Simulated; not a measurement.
Consider a periodic stack without vacuum, rock-salt TiN (0 0 1) on silicon (0 0 1), 2 N added to 5 surface sites at each interface (film strained to the substrate, started from cuts of the bulks and a machine-learned relaxation; slabs Si60 and N52Ti48, which can lie off the formulas): substrate slab Si60, film N52Ti48, surface cells [[-3, -1], [-1, -2]] and [[0, -2], [4, 2]], film strained by +1.8 and +1.8 %, outermost planes Si/Si and NTi/NTi as cut, which need not be the usual terminations and can put a slab off its formula. Its start:

```
CELL_PARAMETERS angstrom
      8.64883     0.00000    -0.01209
      0.00000     8.64883    -0.08033
     -1.77595     0.56554    31.18127
ATOMIC_POSITIONS crystal
  Si 0.80274 0.56066 0.06532
  Si 0.43298 0.75144 0.07062
  Si 0.62162 0.18004 0.06673
  Si 0.21724 0.37184 0.07047
  Si 0.01506 0.97701 0.06797
  Si 0.56223 0.58697 0.02259
  Si 0.21700 0.85458 0.03543
  Si 0.42702 0.32972 0.02789
  Si 0.97728 0.39997 0.03083
  Si 0.84918 0.15158 0.02750
  Si 0.93990 0.26961 0.15746
  Si 0.53725 0.46890 0.15810
  Si 0.73852 0.87018 0.15583
  Si 0.34274 0.06719 0.15656
  Si 0.13138 0.67236 0.15658
  Si 0.72748 0.36910 0.11415
  Si 0.32377 0.56720 0.11546
  Si 0.53249 0.96940 0.11067
  Si 0.13281 0.16713 0.11351
  Si 0.91994 0.76681 0.10989
  Si 0.85710 0.57041 0.24484
  Si 0.45728 0.77004 0.24464
  Si 0.65826 0.16954 0.24492
  Si 0.25731 0.36998 0.24490
  Si 0.05792 0.97039 0.24467
  Si 0.64743 0.67018 0.20074
  Si 0.24687 0.86922 0.20051
  Si 0.44775 0.26768 0.20124
  Si 0.04650 0.47003 0.20095
  Si 0.84793 0.06909 0.20062
  Si 0.97688 0.27030 0.33275
  Si 0.57794 0.47000 0.33302
  Si 0.77659 0.87016 0.33237
  Si 0.37698 0.07107 0.33299
  Si 0.17860 0.67035 0.33243
  Si 0.76708 0.36990 0.28886
  Si 0.36799 0.56948 0.28874
  Si 0.56626 0.96964 0.28875
  Si 0.16674 0.16975 0.28890
  Si 0.96749 0.76997 0.28864
  Si 0.90278 0.56796 0.42037
  Si 0.49990 0.77243 0.41988
  Si 0.69770 0.17246 0.42251
  Si 0.29834 0.37187 0.42173
  Si 0.08920 0.96639 0.41915
  Si 0.68972 0.66943 0.37632
  Si 0.28615 0.87002 0.37637
  Si 0.48733 0.26968 0.37767
  Si 0.09097 0.46906 0.37651
  Si 0.88192 0.07026 0.37635
  Si 0.00552 0.25395 0.50966
  Si 0.66603 0.55982 0.50383
  Si 0.79595 0.80576 0.50586
  Si 0.38422 0.04562 0.50186
  Si 0.24551 0.69963 0.50423
  Si 0.80875 0.37524 0.46639
  Si 0.42131 0.57113 0.46448
  Si 0.61033 0.96884 0.46621
  Si 0.18462 0.17133 0.46162
  Si 0.01179 0.76591 0.46482
  N  0.19009 0.56424 0.65441
  N  0.68971 0.56142 0.65393
  N  0.43822 0.80888 0.65594
  N  0.93798 0.81267 0.65396
  N  0.19178 0.06484 0.65378
  N  0.69346 0.06231 0.65554
  N  0.44104 0.31169 0.65534
  N  0.94090 0.31198 0.65419
  N  0.42369 0.56252 0.58887
  N  0.92606 0.56388 0.58959
  N  0.67170 0.81429 0.59041
  N  0.16756 0.81612 0.59077
  N  0.43581 0.04959 0.59528
  N  0.92839 0.06342 0.58981
  N  0.67531 0.31083 0.58934
  N  0.17527 0.31935 0.59161
  N  0.22023 0.55993 0.78968
  N  0.71999 0.56030 0.78946
  N  0.46961 0.80945 0.79012
  N  0.96907 0.80920 0.78929
  N  0.21936 0.06007 0.78872
  N  0.72122 0.05996 0.78959
  N  0.47102 0.31187 0.78961
  N  0.97054 0.30999 0.78938
  N  0.45517 0.56060 0.72250
  N  0.95548 0.56095 0.72214
  N  0.70501 0.81058 0.72258
  N  0.20421 0.81125 0.72268
  N  0.45642 0.06037 0.72347
  N  0.95620 0.06100 0.72222
  N  0.70609 0.31120 0.72239
  N  0.20560 0.31190 0.72291
  N  0.24817 0.55427 0.92402
  N  0.75213 0.55974 0.92250
  N  0.49897 0.81033 0.92427
  N  0.99484 0.80359 0.92207
  N  0.23926 0.06096 0.91884
  N  0.76573 0.05811 0.92167
  N  0.50788 0.32825 0.92079
  N  0.00092 0.30853 0.92250
  N  0.48498 0.56379 0.85789
  N  0.98439 0.55709 0.85737
  N  0.73156 0.81053 0.85773
  N  0.23316 0.80741 0.85738
  N  0.48375 0.06018 0.85444
  N  0.98462 0.05819 0.85650
  N  0.73544 0.30856 0.85746
  N  0.23791 0.30876 0.85771
  Ti 0.44090 0.56184 0.65409
  Ti 0.93879 0.56250 0.65422
  Ti 0.68806 0.80935 0.65512
  Ti 0.19086 0.81554 0.65482
  Ti 0.43971 0.06248 0.65756
  Ti 0.94485 0.06251 0.65471
  Ti 0.69040 0.31420 0.65454
  Ti 0.19278 0.31294 0.65586
  Ti 0.17387 0.56841 0.59029
  Ti 0.67737 0.56270 0.58685
  Ti 0.41978 0.81292 0.58436
  Ti 0.92255 0.81743 0.58706
  Ti 0.18806 0.07731 0.58494
  Ti 0.67650 0.06258 0.59229
  Ti 0.42842 0.31113 0.58361
  Ti 0.93117 0.30972 0.58712
  Ti 0.46983 0.56088 0.78958
  Ti 0.97014 0.55943 0.78893
  Ti 0.71862 0.81003 0.78923
  Ti 0.22016 0.80924 0.78956
  Ti 0.47056 0.05990 0.78931
  Ti 0.96993 0.05990 0.78890
  Ti 0.72029 0.31023 0.78914
  Ti 0.22104 0.31060 0.78955
  Ti 0.20514 0.56187 0.72255
  Ti 0.70550 0.56084 0.72235
  Ti 0.45475 0.80886 0.72273
  Ti 0.95509 0.81058 0.72217
  Ti 0.20457 0.06097 0.72228
  Ti 0.70739 0.06109 0.72293
  Ti 0.45636 0.31276 0.72256
  Ti 0.95544 0.31159 0.72226
  Ti 0.50528 0.56281 0.92287
  Ti 0.99186 0.55059 0.92106
  Ti 0.74421 0.81370 0.92095
  Ti 0.23376 0.78729 0.92438
  Ti 0.39776 0.02598 0.96332
  Ti 0.99587 0.05908 0.92020
  Ti 0.74550 0.30490 0.92103
  Ti 0.26017 0.31209 0.92850
  Ti 0.23656 0.55581 0.85686
  Ti 0.73262 0.55972 0.85640
  Ti 0.48109 0.81649 0.85882
  Ti 0.98389 0.80794 0.85603
  Ti 0.23986 0.05914 0.85543
  Ti 0.72892 0.05957 0.85712
  Ti 0.48346 0.30468 0.85758
  Ti 0.98876 0.30793 0.85672
  N  0.35029 0.86006 0.52423
  N  0.36973 0.20714 0.53288
  N  0.26277 0.87208 0.98344
  N  0.34227 0.22694 0.98479
```

The start was prepared with a machine-learned potential, and the result is one local minimum, with the in-plane cell held and forces under 0.04 eV/Å; the film can end far from its bulk form.

These are PBE (plane waves to 420 eV, PAW) values and carry that method's errors. Scalar-relativistic, without spin–orbit coupling; the runs are not spin-polarised; PBE gaps are too small against experiment. Its k-point mesh 3×3×1, Fermi–Dirac width 0.05 eV.

**Question.** Predict the relaxed interface.

**Answer.** 
```
Quantity                                                                                                                                                                               Value
--------------------------------------------------------------------------------  ----------------------------------------------------------------------------------------------------------
interface area                                                                                                                                                                       74.8 Å²
period                                                                                                                                                                               31.18 Å
heights between the nearest atoms of the two slabs at the two interfaces                                                                                                     0.52 and 0.94 Å
Si–Ti contacts across the interfaces within 1.22 times the sum of covalent radii                                                                                             10, mean 2.96 Å
N–Si contacts across the interfaces within 1.22 times the sum of covalent radii                                                                                               5, mean 1.75 Å
estimate of the barrier                                                           withheld, since the Fermi level falls at or inside a band of the host, which a slab this thin can't settle
slope of the mean potential energy in the substrate                                                                                                                           +1.1 MV/cm × e
```
